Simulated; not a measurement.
## Response to strain in BAs

Base system: BAs in the zinc blende structure (space group F-43m, No. 216; a = 4.8093 Å). Axes: x, y, z lie along the cube axes.

Strains are applied to the cell and any free atomic positions relax.

Method: Kohn–Sham DFT with the PBE functional, run with PAW and 420 eV plane waves, no spin-orbit coupling.

| variant | gap character | band gap | shortest interatomic distance | smallest direct gap |
|---|---|---|---|---|
| base | – | 1.21 eV | 2.082 Å | 3.26 eV |
| tensor shear ε_xy = +0.29 % | indirect, Γ → Γ–X (82 % along) | 1.18 eV | 2.080 Å | 3.19 eV |
| tensor shear ε_xy = +0.57 % | indirect, Γ → Γ–X (82 % along) | 1.15 eV | 2.077 Å | 3.13 eV |
| tensor shear ε_xy = +2.00 % | indirect, Γ → X | 0.90 eV | 2.064 Å | 2.80 eV |
| tensor shear ε_xy = +0.86 % | indirect, Γ → Γ–X (82 % along) | 1.12 eV | 2.075 Å | 3.06 eV |
| tensor shear ε_xy = +1.43 % | indirect, Γ → k = (0.417, 0.417, 0) in the run's primitive reciprocal basis | 1.02 eV | 2.069 Å | 2.93 eV |
| tensor shear ε_xy = +1.71 % | indirect, Γ → k = (0.417, 0.417, 0) in the run's primitive reciprocal basis | 0.97 eV | 2.067 Å | 2.87 eV |
| tensor shear ε_xy = +1.14 % | indirect, Γ → Γ–X (82 % along) | 1.07 eV | 2.072 Å | 3.00 eV |

Stability against distortions was not tested. k-point labels follow each cell's own Brillouin zone.
